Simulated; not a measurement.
Start from KNbO$_{3}$ (space group P4mm, No. 99; a = 3.975 Å, c = 4.108 Å). Axes: x, y, z lie along a, b, c of the conventional cell.

Computed with plane-wave PAW DFT at the r2SCAN level (unnamed code 500 eV), without spin-orbit coupling.

It is then changed as follows: the cell is stretched by 1.37 % along x with no lateral relaxation; the atoms relax in the strained cell.

Predict the stress tensor and what it implies for the stiffness.

Stress of the strained cell less that of the base (GPa, compression positive):
```
  -4.91    0.00    0.00
   0.00   -1.18    0.00
   0.00    0.00   -0.97
```

Then −Δσ_ii/ε with ε = 0.0137 gives secant stiffness values (nonlinear terms included at this strain): C11 ≈ 358 GPa, C12 ≈ 86 GPa and C13 ≈ 71 GPa.

No phonon test of stability was made. This is not the structure that KNbO3 has at room temperature and ambient pressure.
